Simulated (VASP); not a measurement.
## CdF2: band gap against strain

CdF2 (fluorite, Fm-3m, 13.810 Å³/atom and stress up to 0.23 GPa in the relaxed cell, cube axes along x, y and z) under a strain ε along a cube axis (axis z), the other axes held. PBE in VASP (plane waves, PAW), 600 eV, 10×10×10 Γ-centred mesh, Gaussian smearing 0.05 eV; ions are relaxed, or left where forces stay under 0.02 eV/Å, within the symmetry of each cell. Against the start cell, which lies near the measured one, the relaxed cell differs by 5.8 % in volume; the values below rest on it. Gaps are the smallest on the run's k-mesh, which can miss an edge that lies off it, without spin-orbit coupling; in all rows the valence edge lies at about 1.2 Å⁻¹ from Γ and the conduction edge at Γ.

Here s stands for strain and Eg for gap.

```csv
strain (%),gap (eV)
0.00,2.87
0.50,2.85
1.00,2.83
1.50,2.80
3.00,?
```

Question: Fit Eg against s with a straight line, and predict the withheld value at s = 3.00.

Answer: Means: s 0.75000, Eg 2.838. About the means, the sum of products is -0.057500 and the sum of squares of s is 1.2500; the slope is their ratio. Least squares gives Eg = 2.872 - 0.0460·s. Residuals (row less fit): -0.002, 0.001, 0.004, -0.003; standard error 0.004 (degrees of freedom: 2). Over these rows the gap moves by -4.6 ± 0.3 eV per unit strain. At the withheld row, Eg = 2.872 - 0.0460 × 3.0 = 2.734 eV. The calculation gives 2.73 eV, which the fit meets to the printed digits. The row lies outside the fitted rows, so this is an extrapolation. The scatter of the fitted rows lies at the last printed digit.

Rows are the converged runs of the series near zero and its far end, less any whose ions stayed unrelaxed beside relaxed ones; series whose fitted rows scatter by over a few per cent of the range, as at a crossing or softening among them, aren't shown in this form. Most that stay on the fit to the last digits aren't either.
